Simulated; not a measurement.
A computed series for C: point defects

The parent structure is a 28-atom supercell of C in the graphite type structure (space group P6_3/mmc, No. 194; a = 2.4581 Å, c = 6.5649 Å; layered, stacked along the Cartesian z axis) at its relaxed geometry.

One neutral defect a cell, atoms relaxed at fixed cell, without spin polarisation (a vacancy in graphite can carry a magnetic moment, which is left out here). With the S atom and with the interstitial, whole carbon layers slid sideways during relaxation; the displacements include this sliding and aren't just local distortion around the defect.

The values are results of plane-wave PAW DFT at the PBEsol-D3(BJ) level (unnamed code 420 eV), spin-orbit coupling left out, earlier PAW set, not measurements.

```csv
case,largest displacement of a host atom from its site in the perfect cell,pressure
perfect supercell,–,0.0 GPa
C interstitial (started 1.75 Å from the nearest host atom),…,3.9 GPa
S on a C site,1.53 Å,…
C vacancy,0.24 Å,…
```

**Question.** What belongs in the blanks?

**Answer.** 
- C interstitial (started 1.75 Å from the nearest host atom), largest displacement of a host atom from its site in the perfect cell: 0.54 Å
- S on a C site, pressure: 7.1 GPa
- C vacancy, pressure: -4.7 GPa

The cell is small, so the values are those of an ordered compound at a high defect concentration; dilute-limit values will differ.
